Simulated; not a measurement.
For WSi2 (model structure, started from the C54 type, Fddd, No. 70, 6 atoms in the cell), PBEsol (PAW) gives:

```
Item                                  Value
---------------------------  --------------
equilibrium volume per atom   13.33 Å³/atom
formation enthalpy           -0.328 eV/atom
```

Q: What does PBE-D3(BJ) (PAW) give for the same quantities?

A: 
- equilibrium volume per atom: 13.22 Å³/atom (shrinks by 0.8 %)
- formation enthalpy: -0.355 eV/atom (moves by -0.027 eV/atom)

Changes are worked out from the printed values.

Unless a cell is named, each level is at its own relaxed cell (PBEsol 13.33, PBE-D3(BJ) 13.22 Å³/atom).

Levels without +SOC leave out spin–orbit coupling, which shifts energies and cells of such heavy elements.

The program's density-functional and Hartree–Fock values are scalar-relativistic unless marked +SOC, with PAW data made under PBE.

A model structure was made by putting elements into a prototype or built by hand; it is no filed structure, need not be a known phase, and can be a saddle point held by its symmetry.
